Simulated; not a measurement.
A relaxation of cell and atoms of MnO₂ (P4_2/mnm, 6 atoms in the cell) with the program.

Computed with PBE+U, PAW files (plane waves).

```yaml
crystal:
  lattice:
    - [4.44794, 0.00000, 0.00000]
    - [0.00000, 4.44794, 0.00000]
    - [0.00000, 0.00000, 2.89804]
  atoms:
    - { symbol: Mn, position: [0.00000, 0.00000, 0.00000], spin: 4.0 }
    - { symbol: Mn, position: [0.50000, 0.50000, 0.50000], spin: 4.0 }
    - { symbol: O, position: [0.30492, 0.30492, 0.00000] }
    - { symbol: O, position: [0.69508, 0.69508, 0.00000] }
    - { symbol: O, position: [0.19508, 0.80492, 0.50000] }
    - { symbol: O, position: [0.80492, 0.19508, 0.50000] }
```
(The spins are starting values, not results.)

Reference input (self-consistent single point, DFT, PBE+U, plane waves, PAW files): kpoints.mp_grid.grid = 6 6 9; hamiltonian.xc = pbe; hamiltonian.pseudopotentials = {kind: paw} (the program's default PAW files); hamiltonian.hubbard.sites = [{species: Mn, l: d, u_eff: 3.9}] eV; hamiltonian.hubbard.projectors = ortho-atomic; magnetization.spin_polarized = true; scf.occupations.method = methfessel_paxton; scf.occupations.width = 0.1 eV. This run's input differs from it in these lines:

```diff
@@ -30,2 +30,4 @@
     width: 0.1
+relax:
+  cell: {}
 output:
```

The program printed (abridged):

```
   [... SCF lines of the steps left out ...]
relax step   1: F+E_penalty+E_count = -10062.20426177 eV  Δ(F+E_penalty+E_count) = +0.000e0 eV  max|allowed force component| = 4.055e-2 eV/Å  Δτ_max = 0.0000 Å  P = +3.730 GPa  Ω = 57.336 Å³  (18 SCF iters, dr2 threshold 1.00e-7 eV, accepted)
relax step   2: F+E_penalty+E_count = -10062.21638576 eV  Δ(F+E_penalty+E_count) = -1.212e-2 eV  max|allowed force component| = 1.558e-2 eV/Å  Δτ_max = 0.0061 Å  P = +2.084 GPa  Ω = 57.804 Å³  energy of the carried Pulay correction = -2.259e-3 eV  [...]
   [... lines left out ...]
relax step   7: F+E_penalty+E_count = -10062.22379377 eV  Δ(F+E_penalty+E_count) = +1.980e-4 eV  max|allowed force component| = 4.449e-5 eV/Å  Δτ_max = 0.0002 Å  P = +0.013 GPa  Ω = 58.493 Å³  energy of the carried Pulay correction = -2.354e-4 eV  [...]
relax step   8: F+E_penalty+E_count = -10062.22401655 eV  Δ(F+E_penalty+E_count) = -2.228e-4 eV  max|allowed force component| = 6.180e-5 eV/Å  Δτ_max = 0.0000 Å  P = +0.014 GPa  Ω = 58.493 Å³  stress off target by 2.00e-2 GPa  SCF on the basis [...]
basis re-selected at this cell: Δ(F+E_penalty+E_count) = -2.228e-4 eV, ΔP = +0.001 GPa vs the last step
the relaxation is at rest under the 16 symmetry operations that the run kept from its start: a minimum is not shown …
Stability not checked (fill_not_monotonic)
Magnetization: 6.0727 μB (30.0364 up, 23.9636 down)
   [... lines left out ...]
Absolute magnetization: 7.0887 μB (∫|ρ↑−ρ↓|, with the PAW one-centre terms)
Free energy (F): -10062.224017 eV
Fermi energy:    9.507771 eV
  cell:  # Å, volume = 58.4930 Å³
Crystal: 6 atoms, lattice volume = 58.493 Å³
preconditioner: auto → Kerker (q_TF=auto, 2.692 Å⁻¹)
spin=Collinear: Kerker preconditioning applied to the charge; magnetization (m = ρ↑ − ρ↓) channel mixes plain (no charge-response kernel on spin).
spin-set hold released at iteration 4 (site moments contracting)
Absolute magnetization: 7.0887 μB (∫|ρ↑−ρ↓|, with the PAW one-centre terms)
Free energy (F): -10062.224017 eV
   [... lines left out ...]
  atoms:
    - { symbol: Mn, position: [-3.859430455567052e-20, -5.2813258865654296e-20, 0.0] }
    - { symbol: Mn, position: [0.5, 0.5, 0.5] }
    - { symbol: O, position: [0.3060811497492812, 0.3060811497492812, 0.0] }
    - { symbol: O, position: [0.6939188502507191, 0.6939188502507191, 0.0] }
    - { symbol: O, position: [0.1939188502507189, 0.806081149749281, 0.5] }
    - { symbol: O, position: [0.806081149749281, 0.1939188502507189, 0.5] }
```

The run converged. 

Summary of the result:
* **Free energy E − TS (on the zero of these files)**: -10062.2240 eV
* **Fermi level (on the code's own zero)**: 9.51 eV
* **Pressure**: 0.01 GPa
* **Size of the cell's spin moment**: 6.07 μB
* **Hubbard energy**: 4.785 eV
* **Final cell**: a = 4.4569 Å, b = 4.4569 Å, c = 2.9446 Å, α = 90.00°, β = 90.00°, γ = 90.00°
* **Final volume per atom**: 9.75 Å³
* **Self-consistent calculations in the relaxation, with the check at its end**: 9

The starting cell comes from a database of computed structures (which also holds hypothetical and non-ambient phases and stackings), without a prior relaxation at this level. Its lattice was rescaled by a random factor within 2.5 % of one. The run is ferromagnetic, as typed at the start (both Mn moments parallel), whereas real rutile-type MnO₂ orders as a helical antiferromagnet; other orders were not searched systematically. With U or open f shells several self-consistent states can exist. The relaxation keeps the symmetry of its start, so its end need not be a minimum. The program's pressure includes its estimate of the finite-basis (Pulay) stress. Without the estimate this run gives -0.75 GPa.

These are the values that this program gave, and no reference: magnets with a U can end in a higher state.

Cost on one core of a shared machine: roughly 3 min.

Keys are those of the program.
